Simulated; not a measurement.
## ZnCu2SnSe4 under a change: Li interstitial (started 2.32 Å from the nearest host atom)

The reference is a 16-atom supercell of ZnCu$_{2}$SnSe$_{4}$ (space group I-4, No. 82; a = 5.6582 Å, c = 11.3179 Å) at its relaxed geometry.

It is then changed as follows: one Li atom is added in an open site, starting 2.32 Å from the nearest host atom, atoms relaxed at fixed cell.

Method: PBEsol, scalar-relativistic without spin-orbit coupling. Settings: 3×4×4 k-points, 0.05 eV Fermi–Dirac smearing.

| quantity | base | changed | shift |
|---|---|---|---|
| pressure | 0.0 GPa | 2.6 GPa | +2.6 GPa |
| largest displacement of a host atom from its site in the perfect cell | – | 0.11 Å | – |
| final site of the added atom | – | 4 Se at 2.38–2.50 Å | – |

Final structure:

```
LiZn2Cu4Sn2Se8
1.0
   -5.65817     5.65817     0.00000
    2.82908     2.82908     5.65894
    2.82908     2.82908    -5.65894
Cu Zn Sn Se Li
4 2 2 8 1
Direct
  0.00008   0.00351   0.99400
  0.50006   0.48740   0.50642
  0.24315   0.50332   0.00389
  0.75647   0.98927   0.49327
  0.73805   0.49466   0.99607
  0.26162   0.99791   0.50155
  0.00053   0.48760   0.50677
  0.49995   0.99958   0.99656
  0.99529   0.64016   0.90382
  0.51293   0.12981   0.39333
  0.00416   0.09046   0.35682
  0.48701   0.60285   0.86424
  0.72232   0.62721   0.37032
  0.23369   0.13855   0.87241
  0.27828   0.62393   0.36616
  0.76628   0.12368   0.85777
  0.00013   0.72677   0.26658
```

The cell is small, so the values are those of an ordered compound at a high defect concentration; dilute-limit values will differ. A case with no gap was solved on a k-mesh chosen for an insulator, which is coarse for it. The Li atom started off any symmetric site, so no symmetry held the relaxation. The final runs are not spin-polarised. The defect cell is not spin-polarised.
